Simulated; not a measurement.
(Ba,Pb)ZrO3: Ba₃PbZr₄O₁₂

A 20-atom cell of (Ba,Pb)ZrO3 started in the perovskite structure, site fractions Ba 0.750, Pb 0.250, short-range order -0.33 among the nearest mixed sites (0 is random, a negative value favours unlike neighbours), space group P1 at the end.

Calculation: PBE (plane waves to 420 eV, PAW). Spin–orbit coupling is left out; the band edges lie mainly on O and Zr, with very little Pb. Its k-point mesh 4×4×3, Fermi–Dirac width 0.01 eV.

The volume per atom is 15.08 Å³. The Ba–O bonds is 2.985 Å on average, from 2.794 to 3.192 (36) and the Ba–Zr distance (between cations, not a bond) is 3.658 Å on average, from 3.630 to 3.692 (24). The O–Zr bonds is 2.118 Å on average, from 2.055 to 2.185 (24). Pb sits off-centre among its eight Zr neighbours: the six nearest are 3.597 Å away on average, from 3.436 to 3.889, and the other two slightly farther. The PBE gap over the mesh and listed points off it comes out as 3.40 eV.

```yaml
crystal:
  lattice:
    - [4.22441, 4.23002, 0.00007]
    - [-4.22961, 4.23522, 0.00027]
    - [-0.00020, 0.00035, 8.42760]
  atoms:
    - { symbol: Ba, position: [0.99076, 0.99144, 0.00024] }
    - { symbol: Pb, position: [0.94889, 0.94081, 0.49998] }
    - { symbol: Ba, position: [0.49617, 0.49745, 0.00025] }
    - { symbol: Ba, position: [0.49231, 0.49151, 0.50016] }
    - { symbol: Zr, position: [0.49226, 0.99792, 0.25002] }
    - { symbol: Zr, position: [0.49228, 0.99786, 0.75032] }
    - { symbol: Zr, position: [0.99840, 0.49080, 0.24936] }
    - { symbol: Zr, position: [0.99837, 0.49082, 0.75101] }
    - { symbol: O, position: [0.51243, 0.98048, 0.00022] }
    - { symbol: O, position: [0.52538, 0.01603, 0.50022] }
    - { symbol: O, position: [0.99535, 0.52473, 0.00021] }
    - { symbol: O, position: [0.00181, 0.51474, 0.50023] }
    - { symbol: O, position: [0.26299, 0.74198, 0.25255] }
    - { symbol: O, position: [0.26517, 0.73987, 0.74784] }
    - { symbol: O, position: [0.74251, 0.26251, 0.23840] }
    - { symbol: O, position: [0.74054, 0.26454, 0.76190] }
    - { symbol: O, position: [0.25203, 0.25152, 0.23795] }
    - { symbol: O, position: [0.24999, 0.24943, 0.76269] }
    - { symbol: O, position: [0.76456, 0.76409, 0.26363] }
    - { symbol: O, position: [0.76658, 0.76607, 0.73703] }
```
